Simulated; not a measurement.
Starting structure for the (100) surface of germanium, 1 pair of surface atoms bonded, P on one of 2 atoms of the third shell, H on every dangling bond (bottom of the slab: built like the top, H on every dangling bond, free).

```
CELL_PARAMETERS angstrom
      8.14587     0.00000     0.00000
      0.00000     4.07294     0.00000
      0.00000     0.00000    32.00000
ATOMIC_POSITIONS crystal
  Ge 0.34679 0.00000 0.29750
  Ge 0.65321 0.00000 0.29750
  Ge 0.25000 0.50000 0.34250
  Ge 0.75000 0.50000 0.34250
  Ge 0.50000 0.50000 0.38750
  Ge 0.00000 0.50000 0.38750
  Ge 0.50000 0.00000 0.43250
  Ge 0.00000 0.00000 0.43250
  Ge 0.75000 0.00000 0.47750
  Ge 0.25000 0.00000 0.47750
  Ge 0.75000 0.50000 0.52250
  Ge 0.25000 0.50000 0.52250
  Ge 0.00000 0.50000 0.56750
  Ge 0.50000 0.50000 0.56750
  P  0.00000 0.00000 0.61250
  Ge 0.50000 0.00000 0.61250
  Ge 0.25000 0.00000 0.65750
  Ge 0.75000 0.00000 0.65750
  Ge 0.34679 0.50000 0.70250
  Ge 0.65321 0.50000 0.70250
  H  0.29356 0.00000 0.25035
  H  0.70644 0.00000 0.25035
  H  0.29356 0.50000 0.74965
  H  0.70644 0.50000 0.74965
```

The numbers are results of PBE (plane waves to 420 eV, PAW), not measurements.

Slab: 24 atoms, 16.0 Å thick at the start with caps and adatoms; k 4x7x1, smearing 0.025 eV, dipole-corrected; 4 atoms held, the rest relaxed; held to the start's symmetry, so lower structures may exist; spin-polarised, no spin-orbit, no U. Held atoms (counted from 1): 9, 10, 11, 12.

Question: Which atoms move most when this structure relaxes, how far, and what energy is gained?

Answer: the energy falls by 0.69 eV. In PBE it lies 0.14 eV a 1x1 cell over the lowest computed structure of the same composition (1 pair of surface atoms bonded, P on one of 2 atoms under the surface, H on every dangling bond). Moves over a fifth of the largest (Å, atoms counted from 1):

```csv
atom,Δx,Δy,Δz
H23,-0.09,0.00,-0.23
H24,0.09,0.00,-0.23
H21,-0.10,0.00,0.21
H22,0.10,0.00,0.21
Ge19,-0.01,0.00,-0.19
Ge20,0.01,0.00,-0.19
Ge1,-0.01,0.00,0.17
Ge2,0.01,0.00,0.17
Ge16,0.00,0.00,-0.15
Ge5,0.00,0.00,0.12
Ge17,0.12,0.00,-0.03
Ge18,-0.12,0.00,-0.03
Ge3,0.11,0.00,-0.01
Ge4,-0.11,0.00,-0.01
Ge6,0.00,0.00,-0.11
P15,0.00,0.00,0.11
Ge13,0.00,0.00,0.10
Ge14,0.00,0.00,-0.08
Ge7,0.00,0.00,0.06
Ge8,0.00,0.00,-0.06
```

Path of the relaxation:

```csv
step,E − E_final (eV),largest force component (eV/Å)
1,0.695,1.091
2,0.109,0.673
3,0.004,0.117
4,0.000,0.022
5,0.000,0.022
```
